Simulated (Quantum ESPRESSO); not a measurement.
**Worked example: self-consistent single point of SiC (P6_3mc, 8 atoms in the cell) in Quantum ESPRESSO**

Computed with PBE, GBRV 1.5 ultrasoft (PBE) pseudopotentials (plane waves; Quantum ESPRESSO).

This input was run:

```fortran
&CONTROL
  calculation = 'scf'
  prefix = 'pwscf'
  outdir = './out'
  pseudo_dir = './'
  tprnfor = .true.
  tstress = .true.
/
&SYSTEM
  ibrav = 0
  nat = 8
  ntyp = 2
  ecutwfc = 40
  ecutrho = 200
  occupations = 'smearing'
  smearing = 'gauss'
  degauss = 0.0147
/
&ELECTRONS
  conv_thr = 1.0d-10
  mixing_beta = 0.3
/
ATOMIC_SPECIES
Si    28.0850  si_pbe_v1.uspp.F.UPF
C     12.0110  c_pbe_v1.2.uspp.F.UPF
ATOMIC_POSITIONS {crystal}
Si    0.00000000    0.00000000    0.00000000
Si    0.00000000    0.00000000    0.50000000
Si    0.66666667    0.33333333    0.75018000
Si    0.33333333    0.66666667    0.25018000
C     0.00000000    0.00000000    0.81216000
C     0.00000000    0.00000000    0.31216000
C     0.66666667    0.33333333    0.56329000
C     0.33333333    0.66666667    0.06329000
K_POINTS {automatic}
12 12 4  0 0 0
CELL_PARAMETERS {bohr}
   5.72235712     0.00000000     0.00000000
  -2.86117856     4.95570664     0.00000000
   0.00000000     0.00000000    18.73353159
```

Output (repeated stretches shortened):

```
     Message from routine setup:
     using ibrav=0 with symmetry is DISCOURAGED, use correct ibrav instead
     G-vector sticks info
     --------------------
     sticks:   dense  smooth     PW     G-vecs:    dense   smooth      PW
     Sum         451     361    121                25327    18207    3211

     bravais-lattice index     =            0
     lattice parameter (alat)  =       5.7224  a.u.
     unit-cell volume          =     531.2515 (a.u.)^3
     number of atoms/cell      =            8
     number of atomic types    =            2
     number of electrons       =        32.00
     number of Kohn-Sham states=           20
     kinetic-energy cutoff     =      40.0000  Ry
     charge density cutoff     =     200.0000  Ry
     scf convergence threshold =      1.0E-10
     mixing beta               =       0.3000
     number of iterations used =            8  plain     mixing
     Exchange-correlation= SLA  PW   PBE  PBE
                           (   1   4   3   4   0   0   0)

     crystal axes: (cart. coord. in units of alat)
               a(1) = (   1.000000   0.000000   0.000000 )
               a(2) = (  -0.500000   0.866025   0.000000 )
               a(3) = (   0.000000   0.000000   3.273744 )

     reciprocal axes: (cart. coord. in units 2 pi/alat)
               b(1) = (  1.000000  0.577350 -0.000000 )
               b(2) = (  0.000000  1.154701  0.000000 )
               b(3) = (  0.000000 -0.000000  0.305461 )

     ./si_pbe_v1.uspp.F.UPF
     Pseudo is Ultrasoft + core correction, Zval =  4.0
     Using radial grid of  899 points,  6 beta functions with:
     Q(r) pseudized with  8 coefficients,  rinner =    0.900   0.900   0.900
                                                       0.900   0.900

     ./c_pbe_v1.2.uspp.F.UPF
     Pseudo is Ultrasoft + core correction, Zval =  4.0
     Using radial grid of  721 points,  4 beta functions with:
     Q(r) pseudized with  8 coefficients,  rinner =    1.100   1.100   1.100

     atomic species   valence    mass     pseudopotential
     Si                4.00    28.08500     Si( 1.00)
     C                 4.00    12.01100     C ( 1.00)

     12 Sym. Ops. (no inversion) found ( 6 have fractional translation)

   Cartesian axes

     site n.     atom                  positions (alat units)
         1        Si     tau(   1) = (   0.0000000   0.0000000   0.0000000  )
         2        Si     tau(   2) = (   0.0000000   0.0000000   1.6368719  )
         3        Si     tau(   3) = (   0.5000000   0.2886751   2.4558972  )
         4        Si     tau(   4) = (  -0.0000000   0.5773503   0.8190252  )
         5        C      tau(   5) = (   0.0000000   0.0000000   2.6588038  )
         6        C      tau(   6) = (   0.0000000   0.0000000   1.0219319  )
         7        C      tau(   7) = (   0.5000000   0.2886751   1.8440672  )
         8        C      tau(   8) = (  -0.0000000   0.5773503   0.2071953  )

     number of k points=    57  Gaussian smearing, width (Ry)=  0.0147
                       cart. coord. in units 2pi/alat
        k(    1) = (   0.0000000   0.0000000   0.0000000), wk =   0.0034722
        k(    2) = (   0.0000000   0.0000000   0.0763652), wk =   0.0069444
        k(    3) = (   0.0000000   0.0000000  -0.1527303), wk =   0.0034722
   [... 54 lines left out ...]

     Dense  grid:    25327 G-vectors     FFT dimensions: (  25,  25,  90)

     Smooth grid:    18207 G-vectors     FFT dimensions: (  24,  24,  80)

     Initial potential from superposition of free atoms

     starting charge      31.9972, renormalised to      32.0000

     Self-consistent Calculation

     iteration #  1     ecut=    40.00 Ry     beta= 0.30
     Davidson diagonalization with overlap
     ethr =  1.00E-02,  avg # of iterations =  2.9

     total energy              =     -84.34786137 Ry
     estimated scf accuracy    <       1.81745175 Ry

     iteration #  2     ecut=    40.00 Ry     beta= 0.30
     Davidson diagonalization with overlap
     ethr =  5.68E-03,  avg # of iterations =  1.0

     total energy              =     -84.39222697 Ry
     estimated scf accuracy    <       0.25570966 Ry

     iteration #  3     ecut=    40.00 Ry     beta= 0.30
     Davidson diagonalization with overlap
     ethr =  7.99E-04,  avg # of iterations =  3.0

     total energy              =     -84.44929001 Ry
     estimated scf accuracy    <       0.02311369 Ry

   [... 9 blocks of this kind left out ...]

     iteration # 13     ecut=    40.00 Ry     beta= 0.30
     Davidson diagonalization with overlap
     ethr =  5.29E-12,  avg # of iterations =  1.0

     total energy              =     -84.45140335 Ry
     estimated scf accuracy    <          3.8E-10 Ry

     iteration # 14     ecut=    40.00 Ry     beta= 0.30
     Davidson diagonalization with overlap
     ethr =  1.20E-12,  avg # of iterations =  2.0

     End of self-consistent calculation

          k = 0.0000 0.0000 0.0000 (  2269 PWs)   bands (ev):

    -5.7086  -4.5079  -4.4174  -1.9441   1.2593   5.6810   5.7299   8.9653
     8.9653   9.4144   9.4144   9.6098   9.6098  10.0921  10.1821  10.1821
    15.6993  16.2684  16.9413  17.0308

          k = 0.0000 0.0000 0.0764 (  2252 PWs)   bands (ev):

    -5.6291  -5.0015  -3.7948  -2.3077   1.7500   4.2255   7.2023   9.0027
     9.0027   9.2746   9.2746   9.6654   9.7671   9.7671  10.1261  10.1261
    15.7526  16.1245  17.1214  17.2788

   [... 55 blocks of this kind left out ...]

     the Fermi energy is    11.3508 ev

!    total energy              =     -84.45140335 Ry
     estimated scf accuracy    <          5.1E-11 Ry
     smearing contrib. (-TS)   =      -0.00000000 Ry
     internal energy E=F+TS    =     -84.45140335 Ry

     The total energy is F=E-TS. E is the sum of the following terms:
     one-electron contribution =      24.16025095 Ry
     hartree contribution      =       9.25495704 Ry
     xc contribution           =     -32.79416130 Ry
     ewald contribution        =     -85.07245003 Ry

     convergence has been achieved in  14 iterations

     Forces acting on atoms (cartesian axes, Ry/au):

     atom    1 type  1   force =     0.00000000    0.00000000    0.00470034
     atom    2 type  1   force =    -0.00000000    0.00000000    0.00470034
     atom    3 type  1   force =     0.00000000    0.00000000    0.00105341
     atom    4 type  1   force =    -0.00000000   -0.00000000    0.00105341
     atom    5 type  2   force =    -0.00000000    0.00000000    0.00851665
     atom    6 type  2   force =     0.00000000    0.00000000    0.00851665
     atom    7 type  2   force =    -0.00000000   -0.00000000   -0.01427039
     atom    8 type  2   force =    -0.00000000   -0.00000000   -0.01427039

     Total force =     0.024470     Total SCF correction =     0.000000

          total   stress  (Ry/bohr**3)                   (kbar)     P=      153.06
   0.00103014   0.00000000   0.00000000          151.54        0.00        0.00
   0.00000000   0.00103014  -0.00000000            0.00      151.54       -0.00
   0.00000000  -0.00000000   0.00106124            0.00       -0.00      156.11

   JOB DONE.
```

The run converged in 14 iterations.

The cell is the 4H polytype of SiC, built from a structure prototype without a prior relaxation. Its lattice was rescaled by a random factor within 2.5 % of one. With a pressure of about 15 GPa the cell is away from its equilibrium volume at this level.

Cost on one core of a shared machine: roughly 60 s.
